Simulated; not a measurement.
Unnamed-code run on Zr (P-3m1, 2 atoms in the cell): self-consistent single point.

Computed with PBE, PAW files (plane waves; the unnamed code).

```
Zr
1.0
    1.62308    -2.81125     0.00000
    1.62308     2.81125     0.00000
    0.00000     0.00000     5.17575
Zr
2
Direct
  0.33333   0.66667   0.25966
  0.66667   0.33333   0.75000
```

Reference input (self-consistent single point, DFT, PBE, plane waves, PAW files): basis.ecutwfc = 420 eV; kpoints.mp_grid.grid = 12 12 7; hamiltonian.xc = pbe; hamiltonian.pseudopotentials = {kind: paw} (the program's default PAW files); scf.occupations.method = gaussian; scf.occupations.width = 0.1 eV. This run's input differs from it in these lines:

Unnamed-code input:
```diff
@@ -12,3 +12,3 @@
   mp_grid:
-    grid: [12, 12, 7]
+    grid: [20, 20, 12]
 hamiltonian:
@@ -20,4 +20,4 @@
   occupations:
-    method: gaussian
-    width: 0.1
+    method: cold
+    width: 0.5
 output:
```

The program printed (abridged):

```
SCF iter   1: F=—  HF=-8367.880838 eV  |F-HF|=—  |Δ(HF+E_count)|=         —  Δρ=2.89e-2  dr2=5.36e-1  ethr=3.10e-3  ⟨swp⟩=4.9  Hψ=66274  notcnv=0
all-band conjugate gradients solve this SCF's bands
automatic band count: the SCF goes on with 20 bands, as 16 were too few: the levels above may hold too much charge
preconditioner: auto → Kerker (q_TF=auto, 2.437 Å⁻¹)
   [... lines left out ...]
SCF iter   4: F=—  HF=-8367.704333 eV  |F-HF|=—  |Δ(HF+E_count)|=   7.51e-5  S|Δr|=    0.00e0  Δρ=3.69e-4  dr2=5.02e-5  ethr=5.42e-6  ⟨swp⟩=2.0  Hψ=14278  notcnv=0
SCF iter   5: F=—  HF=-8367.704338 eV  |F-HF|=—  |Δ(HF+E_count)|=   4.96e-6  S|Δr|=    0.00e0  Δρ=4.70e-5  dr2=8.10e-7  ethr=2.09e-7  ⟨swp⟩=2.0  Hψ=11876  notcnv=0
SCF iter   6: F=-8367.704338 eV  HF=-8367.704338 eV  |F-HF|=2.92e-9  |Δ(HF+E_count)|=   6.66e-8  S|Δr|=    0.00e0  Δρ=9.88e-6  dr2=3.70e-8  ethr=4.17e-10  ⟨swp⟩=8.1  Hψ=41789  notcnv=0
SCF 1 converged in 6 iterations: F = -8367.704338 eV  dr2 = 3.70e-8
Stability not checked (fill_not_monotonic)
Free energy (F): -8367.704338 eV
Internal energy: -8367.753142 eV  (E = F + TS)
E sigma→0 (E₀):  -8367.720606 eV
Entropy (-TS):   0.048805 eV (24.402 meV/atom)
Fermi energy:    13.657435 eV
--- Forces (eV/Å), atoms counted from 1 ---
  atom   1  Zr    -0.00000000    -0.00000000    -0.18466905
  atom   2  Zr     0.00000000     0.00000000     0.18466905
--- Stress (GPa, compression-positive) ---
       -1.126451      -0.000000      -0.000000
        0.000000      -1.126451      -0.000000
       -0.000000      -0.000000      -0.676105
  P = ⅓ Tr σ = -0.9763 GPa (-9.763 kbar)
  The stress holds the Pulay correction. Without it, at fixed plane waves, as pw.x and ABINIT print it: P = -0.9822 GPa
```

The run converged in 6 iterations. Against the reference run the free energy goes up by 6.9 meV/atom, the pressure goes from -0.73 to -0.98 GPa and the largest force goes from 0.174 to 0.185 eV/Å.

The starting cell has typed, rounded lattice constants, without a prior relaxation at this level. Its lattice was rescaled by up to half a per cent. One atom was moved a little off its site on purpose. The unnamed code's pressure includes its estimate of the finite-basis (Pulay) stress.

Cost on one core of a shared machine: roughly 40 s.
